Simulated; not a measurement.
We consider Li2O2 (P6₃/mmc, No. 194), described by r²SCAN (plane waves, PAW).

Run with plane-wave cutoff 500 eV, 18×18×6 k mesh (along the axes of the cell as run), Fermi–Dirac smearing 0.05 eV, scalar-relativistic PAW data made under PBE.

Cell (relaxed at this level):

```
CELL_PARAMETERS angstrom
      3.11211     0.00000     0.00000
     -1.55605     2.69516     0.00000
      0.00000     0.00000     7.59441
ATOMIC_POSITIONS crystal
  Li 0.00000 0.00000 0.00000
  Li 0.00000 0.00000 0.50000
  Li 0.33333 0.66667 0.25000
  Li 0.66667 0.33333 0.75000
  O  0.33333 0.66667 0.64939
  O  0.66667 0.33333 0.35061
  O  0.66667 0.33333 0.14939
  O  0.33333 0.66667 0.85061
```

**Question.** Estimate the band gap that the calculation returns.

**Answer.** 
- band gap: 2.83 eV (on the SCF k mesh)

Note: the relaxation could not lower the start's symmetry, so the cell can be a saddle point above a distorted one.
